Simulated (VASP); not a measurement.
## LiCl: band gap against strain

LiCl (rock salt, Fm-3m, 16.975 Å³/atom and stress up to 0.09 GPa in the relaxed cell, cube axes along x, y and z) under a strain ε along a cube axis (axis z), the other axes held. PBE in VASP (plane waves, PAW), 600 eV, 10×10×10 Γ-centred mesh, Gaussian smearing 0.05 eV; ions are relaxed, or left where forces stay under 0.02 eV/Å, within the symmetry of each cell. Gaps are the smallest on the run's k-mesh, which can miss an edge that lies off it, without spin-orbit coupling; in all rows the valence edge lies at Γ and the conduction edge at Γ.

Here s stands for strain and Eg for gap.

```csv
strain (%),gap (eV)
0.00,6.305
0.50,6.268
1.00,6.232
1.50,6.196
3.00,?
```

Taking a straight line for Eg over the 4 complete rows: Means: s 0.75000, Eg 6.2502. About the means, the sum of products is -0.090750 and the sum of squares of s is 1.2500; the slope is their ratio. Least squares gives Eg = 6.3047 - 0.07260·s. Residuals (row less fit): 0.0003, -0.0004, -0.0001, 0.0002; standard error 0.0004 (degrees of freedom: 2). Over these rows the gap moves by -7.26 ± 0.03 eV per unit strain.

Task: Estimate the missing Eg (s = 3.00); what did the run itself give?

Result: Eg = 6.3047 - 0.07260 × 3.0 = 6.0869 eV. The calculation gives 6.095 eV, 0.0081 eV above the prediction (3.9 % of the range of Eg in the table). The row lies outside the fitted rows, so this is an extrapolation. The scatter of the fitted rows lies at the last printed digit.

A polynomial of degree 2 through the 6 other runs of the series gives 6.095 there, so most of the miss is curvature that the fit leaves out. Rows are the converged runs of the series near zero and its far end, less any whose ions stayed unrelaxed beside relaxed ones; series whose fitted rows scatter by over a few per cent of the range, as at a crossing or softening among them, aren't shown in this form. Most that stay on the fit to the last digits aren't either.
